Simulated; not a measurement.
## S on a N site (middle of the slab) in a 2x2 cell of the 1x1 (10-10) surface of wurtzite GaN (cut with top plane Ga + N)

Host crystal: wurtzite GaN, with a band gap (PBE, scalar-relativistic without spin-orbit coupling).

Calculation: PBE (plane waves to 420 eV, PAW).

Model: 64-atom slab, 9.3 Å thick at the start (thin: gaps and levels are the slab's own), 3x2x1 mesh, Fermi-Dirac 0.01 eV, dipole correction, 16 atoms held, the rest relaxed; held to the start's symmetry, so lower structures may exist; spin-polarised, no spin-orbit, no U. The starting moment vanished.

```yaml
formation energy against ½ N2(g), ⅛ S8(g): 1.58 eV
change_of_the_step_from_the_bottom_to_the_top_vacuum_level_against_the_clean_slab: 0.056 eV
energy_released_by_relaxation: 4.16 eV
magnetic_moment_of_the_cell: 0.00 μB
largest_move_of_a_host_atom: 0.45 Å
```
